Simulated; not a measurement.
Cell and atoms of amorphous Hf22O46 on rock-salt TiN (001): Atoms 1 to 72 are the crystal's; the lateral cell is the crystal's, and c was relaxed. No test for moments was run.

```
Hf11Ti18N18O23
1.0
    9.00904     0.00000     0.00000
    0.00000     9.00904     0.00000
    0.00000     0.00000    19.73356
N Ti Hf O
36 36 22 46
Cartesian
  1.68383   1.54474   0.27979
  1.62825   4.52777   0.46808
  1.69541   7.48624   0.26100
  4.66732   1.53318   0.46057
  4.69282   4.55998   0.35937
  4.68174   7.54500   0.44885
  7.65500   1.51809   0.35410
  7.69009   4.55011   0.44461
  7.70458   7.53573   0.14002
  0.16105   0.03702   2.43282
  0.14264   3.04102   2.48307
  0.15353   6.05112   2.50716
  3.15931   0.04400   2.49091
  3.15902   3.04666   2.49041
  3.15685   6.04836   2.53327
  6.16204   0.04742   2.45057
  6.15783   3.04686   2.50614
  6.17156   6.05544   2.46973
  1.62529   1.55474   4.61927
  1.63386   4.56816   4.69283
  1.64074   7.56281   4.64560
  4.63579   1.55874   4.63904
  4.65389   4.56639   4.63602
  4.63908   7.56366   4.66793
  7.63838   1.56205   4.64136
  7.65091   4.56379   4.69086
  7.64969   7.56832   4.62712
  0.11160   0.07378   6.64869
  0.11251   3.04454   6.89432
  0.12583   6.11538   6.85294
  3.09326   0.07734   6.75908
  3.12248   3.06990   6.65456
  3.17213   6.05284   6.83102
  6.11725   0.06527   6.69314
  6.12674   3.06726   6.70604
  6.15368   6.09532   6.69922
  0.13098   0.02091   0.35672
  0.10803   3.07803   0.37702
  0.17114   5.96457   0.52413
  3.26827   0.01826   0.44844
  3.16543   3.06730   0.43622
  3.16691   6.01933   0.48838
  6.13664   0.05449   0.37187
  6.18921   3.00457   0.46344
  6.21055   6.10587   0.36145
  1.64835   1.54914   2.47533
  1.64378   4.52504   2.57559
  1.67509   7.55317   2.53008
  4.65301   1.53568   2.53821
  4.66498   4.56170   2.52323
  4.67320   7.55522   2.55196
  7.66267   1.53837   2.52495
  7.65838   4.54370   2.57423
  7.65624   7.56619   2.44239
  0.12338   0.05469   4.55736
  0.13656   3.05704   4.65704
  0.13302   6.07063   4.62984
  3.11972   0.05915   4.59185
  3.12024   3.07049   4.57576
  3.15681   6.04603   4.63281
  6.15229   0.04188   4.57728
  6.14619   3.07512   4.59613
  6.16793   6.07721   4.59785
  1.59440   1.56817   6.70809
  1.71342   4.53605   6.78939
  1.61207   7.60867   6.70572
  4.60352   1.58933   6.69937
  4.67567   4.53832   6.71179
  4.68400   7.57426   6.75099
  7.54654   1.53930   6.70788
  7.61710   4.59819   6.77446
  7.60450   7.63528   6.77612
  7.54172   8.46097  14.21070
  1.44888   7.54487  12.45188
  6.23194   3.20103  14.26479
  1.79274   1.71466  17.82826
  2.33588   4.12212  11.82817
  0.01249   2.77849   9.22299
  2.92764   3.17861  14.85680
  8.78842   5.12226  15.23867
  4.72949   4.60142  17.80461
  1.99171   7.34241  17.69782
  7.20858   8.86465  10.38829
  4.25838   6.34118  14.50441
  7.27759   1.98845  17.17573
  4.60563   0.31397  12.59451
  0.14192   6.20066   9.20202
  8.89305   2.14680  12.62315
  6.58519   5.65815  11.74497
  5.47028   2.91419   9.78338
  4.49455   0.26236  16.38706
  3.03778   0.21680   9.24529
  7.63446   7.58098  17.42224
  3.50148   5.95243   9.34883
  4.93886   6.07837  10.86680
  3.21205   3.10218  18.10306
  1.37883   4.03906  15.68683
  6.09280   0.10497  17.82530
  0.29498   0.07800  13.23521
  7.13305   1.49681  13.55854
  4.42354   1.55387   8.66462
  4.42474   4.49783  15.71578
  1.75525   2.63630  13.23753
  8.33473   6.79670  11.05811
  6.45540   8.07186  12.30428
  0.04239   2.69149  17.97957
  7.39088   6.80600  15.48559
  1.75654   7.52899   8.84583
  4.44707   2.14920  13.51274
  6.58399   3.71317  11.31105
  3.72303   3.35421  10.78799
  3.39218   7.38836  16.08407
  7.89015   0.30497  15.99048
  6.17422   6.10924  17.96340
  7.90440   4.57793   8.89812
  5.87489   5.33670  13.61706
  5.32311   8.42646  14.60416
  2.05304   6.05226  11.05990
  5.56497   0.99604  10.92437
  1.55094   1.53273   8.75918
  7.71628   7.72543   8.76525
  3.10157   4.93142  13.54623
  0.43855   8.86678  17.97875
  8.67799   1.05469  10.87360
  0.53540   3.47556  11.09362
  1.65102   4.71773   8.81793
  7.26557   1.74653   8.90684
  3.17629   5.85945  18.23194
  7.40056   3.67037  15.92554
  2.78132   1.41468  15.92897
  6.03243   3.10733  18.23932
  2.92855   0.07447  11.27359
  3.18020   0.06427  18.08153
  0.52702   6.44109  13.79988
  4.40541   7.69047   8.80426
  3.26831   7.66668  13.29048
  4.76034   4.50898   8.67814
  0.30845   6.31262  17.12897
  5.57648   1.91244  15.85954
  8.17696   3.91752  13.56734
```

Calculation: PBE, scalar-relativistic without spin-orbit coupling (plane waves to 420 eV, PAW).

The film was packed at random, melted and quenched on the CHGNet potential while the crystal's atoms were held, annealed with the faces free, and all was then relaxed with DFT. O and N atoms were pushed apart under 1.9 Å during the dynamics, to hinder bonds among them. The hot cell started wider than the set density and was brought back towards it in steps. It is the lowest in DFT energy of 8 quenches. It is a model cell: composition and starting density were chosen by hand. No dispersion term was used.

Neighbours within N-N 1.70 Å, N-Ti 2.44 Å, N-Hf 2.71 Å, N-O 1.64 Å, Ti-Ti 3.12 Å, Ti-Hf 3.23 Å, Ti-O 2.49 Å, Hf-Hf 3.34 Å, Hf-O 2.76 Å, O-O 1.58 Å count as bonded. Two cations that share two anions don't count as bonded, nor two that share one unless they lie closer than Ti-Ti 3.04 Å, Ti-Hf 3.15 Å, Hf-Hf 3.25 Å.

Problem. Which bonds join crystal and film, and how many per nm² of interface (two interfaces a cell)?

Solution. Ti-O: 17 (10.5 per nm²), N-Hf: 8 (4.9 per nm²).

Problem. Give the coordination and bond lengths of the film's atoms.

Solution. 
* **Mean coordination of Hf by anions**: 6.14 (2 with 5, 15 with 6, 5 with 7)
* **Mean coordination of O**: 3.13 (5 with 2, 30 with 3, 11 with 4)
* **Mean Hf-O bond**: 2.149 Å (spread 0.142 Å, 127 counted)
* **Bond angle at Hf**: mean 103.0°, spread 29.3°
* **Bond angle at O**: mean 114.4°, spread 17.6°
